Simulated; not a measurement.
## Response to strain in SiC

Start from SiC in the zinc blende structure (space group F-43m, No. 216; a = 4.329 Å). Axes: x, y, z lie along the cube axes.

Strains are applied to the cell, with the other cell strains held at zero, and any free atomic positions relax.

All numbers come from LDA, no spin-orbit coupling.

Notes on the quantities. energy relative to the base: free energy F.

```tsv
change	electron mass	gap character	band gap	shortest interatomic distance	energy relative to the base
base	0.68 mₑ along k, 0.23 mₑ across (at X)	–	1.30 eV	3.542 bohr	0 meV/atom
uniaxial strain ε_zz = −3.00 %	0.63 mₑ along k, 0.23 mₑ across (at X)	indirect, Γ → M	0.95 eV	3.507 bohr	+12 meV/atom
uniaxial strain ε_zz = −2.00 %	0.64 mₑ along k, 0.23 mₑ across (at X)	indirect, Γ → M	1.07 eV	3.519 bohr	+5.1 meV/atom
uniaxial strain ε_zz = −1.50 %	0.65 mₑ along k, 0.23 mₑ across (at X)	indirect, Γ → M	1.13 eV	3.525 bohr	+2.9 meV/atom
uniaxial strain ε_zz = −1.00 %	0.66 mₑ along k, 0.23 mₑ across (at X)	indirect, Γ → M	1.18 eV	3.531 bohr	+1.3 meV/atom
uniaxial strain ε_zz = −0.50 %	0.67 mₑ along k, 0.23 mₑ across (at X)	indirect, Γ → M	1.24 eV	3.536 bohr	+0.3 meV/atom
uniaxial strain ε_zz = +0.50 %	0.67 mₑ along k, 0.23 mₑ across (at X)	indirect, Γ → X	1.28 eV	3.548 bohr	+0.3 meV/atom
uniaxial strain ε_zz = +2.00 %	0.67 mₑ along k, 0.23 mₑ across (at X)	indirect, Γ → X	1.21 eV	3.566 bohr	+5.1 meV/atom
uniaxial strain ε_zz = +2.50 %	0.67 mₑ along k, 0.23 mₑ across (at X)	indirect, Γ → X	1.19 eV	3.572 bohr	+7.9 meV/atom
uniaxial strain ε_zz = +3.00 %	0.67 mₑ along k, 0.23 mₑ across (at X)	indirect, Γ → X	1.17 eV	3.578 bohr	+11 meV/atom
```

Masses are band curvatures over ±0.01 Å⁻¹ around the edge. Along k means along the line from Γ to the band edge. No phonon test of stability was made. In the gap character, k-point labels follow each cell's own Brillouin zone: M is the cubic X point along z, and X stands for those along x and y. The mass column calls all of them X, as in the cubic cell.
